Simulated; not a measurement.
W on the 1x1 (0001) surface of corundum (cut with top plane Al), one in a 1x1 cell, energies for each (20.0 Å²). Energies are against an atom of bcc W, without zero-point or thermal terms; each row is named by its start (#2, #3: further inequivalent places of a kind).

Host crystal: corundum, with a band gap (PBE, scalar-relativistic without spin-orbit coupling).

Calculation: PBE (plane waves to 420 eV, PAW).

Model: 21-atom slab, 6.7 Å thick at the start under the adsorbate (thin: gaps and levels are the slab's own), 6x6x1 mesh, Fermi-Dirac 0.01 eV, dipole correction, 9 atoms held, the rest relaxed; each run with such symmetry as its start has; spin-polarised, no spin-orbit, no U, no dispersion correction.

A negative adsorption energy means that the adsorbate is more stable on the surface than in its reference. Starts that drift may end in the same place. Heights count from the host atoms within 0.3 Å of the top one. Moments of ungapped slabs depend on the mesh.

| starting site | E_ads (eV) | height (Å) | nearest host atom (Å) | bonded to | change of the vacuum step (eV) | lateral drift (Å) | moment (μB) |
|---|---|---|---|---|---|---|---|
| top Al | (withheld) | (withheld) | Al 2.94 | Al | -1.40 | 0.0 | 5.6 |
| top O | 6.18 | 0.76 | O 2.05 | 4 Al + 3 O | 1.41 | 1.2 | 4.0 |
| over Al at depth 1.0 Å | 6.91 | 0.80 | O 2.27 | 4 Al + 3 O | 1.98 | 0.0 | 4.0 |
| over Al at depth 1.2 Å | 6.08 | 0.60 | O 2.15 | 4 Al + 3 O | 1.12 | 0.0 | 2.1 |
| hollow Al-O-O-O over O at depth 2.3 Å | 6.18 | 0.76 | O 2.05 | 4 Al + 3 O | 1.40 | 1.4 | 4.0 |
| hollow Al-O-O-O over O at depth 2.3 Å #2 | 6.18 | 0.76 | O 2.05 | 4 Al + 3 O | 1.39 | 1.5 | 4.0 |
| bridge O-O (span 2.6 Å) | 6.18 | 0.76 | O 2.05 | 4 Al + 3 O | 1.40 | 0.6 | 4.0 |

Problem. Fill in the missing entries.

Solution. 
- top Al, E_ads (eV): 8.01
- top Al, height (Å): 3.10
